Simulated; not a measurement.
Consider MgS in the rock salt structure (space group Fm-3m, No. 225; a = 5.203 Å). Axes: x, y, z lie along the cube axes.

Structures relaxed with r2SCAN (plane waves to 500 eV, PAW, no spin-orbit coupling).

Base:

Simulated powder pattern, Cu Kα1, λ = 1.54056 Å (kinematic, ideal powder, no thermal factors, no anomalous dispersion; the 10 strongest lines at most, above 2 %, up to 2θ = 90°):

```tsv
2θ (°)	I/Imax (%)	hkl
29.72	3.7	(111)
34.45	100	(200)
49.51	66	(220)
61.71	22	(222)
72.62	9.8	(400)
82.92	27	(420)
```

After one change:

Simulated powder pattern, Cu Kα1, λ = 1.54056 Å (kinematic, ideal powder, no thermal factors, no anomalous dispersion; the 10 strongest lines at most, above 2 %, up to 2θ = 90°):

```
2θ (°)  I/Imax (%)
------  ----------
30.04          2.7
34.67          100
49.52           33
50.18           32
61.28          5.6
62.43           16
73.16          9.8
83.06           14
84.08           13
```

Task: Which of these changes matches the shifts?
A. biaxial strain −2.50 %, plane normal [111], relaxed out of plane
B. biaxial strain −0.42 %, plane normal [111], relaxed out of plane
C. biaxial strain −0.83 %, plane normal [111], relaxed out of plane
D. biaxial strain −1.25 %, plane normal [111], relaxed out of plane

Result: D, biaxial strain −1.25 %, plane normal [111], relaxed out of plane. Its volume per atom is 17.28 Å³ against 17.61 Å³, and its space group is R-3m (No. 166).

No phonon test of stability was made.

The program is an electronic-structure code.
